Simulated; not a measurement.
Consider the following.

```
CELL_PARAMETERS angstrom
     -0.05954     2.20437     2.20437
      2.20437    -0.05954     2.20437
      2.20437     2.20437    -0.05954
ATOMIC_POSITIONS crystal
  Ga 0.99767 0.99767 0.99767
  N  0.25233 0.25233 0.25233
```

The numbers are results of PBE with spin-orbit coupling, rigid bands (plane waves, PAW), not measurements. Condition of this run: uniaxial stress along [111] of 12 GPa (compression positive) (the target of the relaxation). How the cell was made: cell and atoms relaxed with PBEsol, then loaded as said.

### Question
Predict the electron conductivity mass (n e² τ/σ_xx) at 300 K, with x along a cube axis of the unloaded zinc-blende cell.

### Answer
0.178 mₑ.

### Question
Predict the hole conductivity mass (n e² τ/σ_xx) at 300 K, along the same x axis.

### Answer
0.61 mₑ. This is the value along x only: the load makes holes strongly anisotropic, lighter along [111] and heavier across it.

### Question
And the band gap?

### Answer
1.67 eV at this level; semilocal functionals usually fall short of the measured gap.

Rigid bands, one relaxation time for all states, no polarons. Geometry: cell and atoms relaxed with PBEsol.

GaN (R3m) is not the form stable at room temperature and pressure; it is a metastable, high-pressure, high- or low-temperature or hypothetical form.
